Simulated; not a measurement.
Take GaSe (space group R3m, No. 160; a cell from a computed database, its experimental status unchecked; layered, stacked along the Cartesian z axis) as the base.

```
CELL_PARAMETERS angstrom
      1.88599     1.08888     7.93155
     -1.88599     1.08888     7.93155
      0.00000    -2.17775     7.93155
ATOMIC_POSITIONS crystal
  Ga 0.05153 0.05153 0.05153
  Ga 0.94884 0.94884 0.94884
  Se 0.76761 0.76761 0.76761
  Se 0.56600 0.56600 0.56600
```

Cartesian axes are those of the cell as printed.

Method: Kohn–Sham DFT with the PBE-D3(BJ) functional, run with PAW and 420 eV plane waves, spin-orbit coupling left out, earlier PAW set.

Before the change:

| Quantity | Value |
|---|---|
| Pressure | 0.00 GPa |
| Valley order | T (1/2, 1/2, 1/2) 0.81 eV; F (1/2, 0, 1/2) 1.02 eV; L (0, 0, 1/2) 1.12 eV |

One thing is altered: the cell is compressed by 0.64 % along x with no lateral relaxation, atoms relaxed at fixed cell.

Question: What happens to the pressure?

Answer: The pressure (mean of the normal stresses, compression positive) goes from zero to 0.29 GPa.

Question: What happens to the valley order?

Answer: The valley order (the lowest conduction-band minima on the path, energy above the VBM, named in the base's zone) changes from T (1/2, 1/2, 1/2) 0.81 eV; F (1/2, 0, 1/2) 1.02 eV; L (0, 0, 1/2) 1.12 eV to T (1/2, 1/2, 1/2) 0.87 eV; F (1/2, 0, 1/2) 1.02 eV; F (1/2, 1/2, 0) 1.05 eV; L (0, 1/2, 0) 1.12 eV; L (0, 0, 1/2) 1.16 eV.

The levels and masses belong to the bands next to the band gap. The cells carry an imposed strain or load. No phonon test of stability was made.
